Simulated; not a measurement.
# Effect of uniaxial strain ε_zz = −1.00 % on Na

Base system: Na in the bcc (W type) structure (space group Im-3m, No. 229; a = 4.1735 Å; relaxed with 0.1 eV smearing). Axes: x, y, z lie along the cube axes.

One thing is altered: the cell is compressed by 1.00 % along z with no lateral relaxation; the atoms relax in the strained cell.

Method: DFT with PBEsol, PAW potentials and a 420 eV plane-wave cutoff, without spin-orbit coupling. k-mesh 22×22×22 (Γ-centred); smearing 0.1 eV (Fermi–Dirac).

The volume per atom decreases by 0.363 Å³, from 36.35 Å³ to 35.98 Å³ and the space group becomes I4/mmm (No. 139) (base: Im-3m (No. 229)). The energy stays essentially unchanged and the pressure (mean of the normal stresses, compression positive) rises from 0.00 GPa to 0.08 GPa. The band gap is still zero and the stress (xx, yy, zz, yz, xz, xy; compression positive) comes out as (0.07, 0.07, 0.09, 0.00, 0.00, 0.00) GPa.

Whether these cells are dynamically stable was not tested.
